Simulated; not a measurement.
**By hand: surface energy of the Re(0001) slab, the mean of its two faces**

Subject: the surface energy of the Re(0001) slab, the mean of its two faces. Reaction: 16 Re (hcp) → cell A.

A: a slab of Re (hcp, P6₃/mmc) cut along (0001), 16 atoms, hexagonal cell of 2.78 Å (6.7 Å²), symmetry P-3m1 within 0.02 Å, 33.4 Å thick under 16 Å of vacuum, in-plane vectors held at the crystal's; planes from bottom to top: Re × 16; all atoms within 0.5 Å of the crystal's sites, in a cell too small to show a reconstruction; spin state with PBE: run without spin.

Setting: static, neutral cells (PAW) whose structures rest at the PBE level. The program runs with its PAW set soft_1. Other levels take these structures. The lattices are those relaxed with PBE, so at other levels the solids can be strained, which adds to the spread. A dispersion term (D3(BJ), or D4 for r2SCAN) was computed beside these levels and is taken off wherever the name lacks it. Space groups of crystals are read within 0.01 Å. Spin-orbit coupling is left out.

Total energies of the cells in eV, at zero smearing width. They compare only within one column; the weights balance every element.

```tsv
cell	atoms	weight	PBE	PBEsol
A: Re(0001) slab	16	+1	-173906.58411	-171811.32379
Re (hcp)	2	−8	-21738.59822	-21476.72804
```

PBE: (-173906.58411) − 8 × (-21738.59822) = 2.2017 eV; dividing by 2 × 6.676 Å² and converting at 16.022 J/m² per eV/Å² gives 2.64 J/m².

PBEsol: (-171811.32379) − 8 × (-21476.72804) = 2.5006 eV; dividing by 2 × 6.676 Å² and converting at 16.022 J/m² per eV/Å² gives 3.00 J/m².
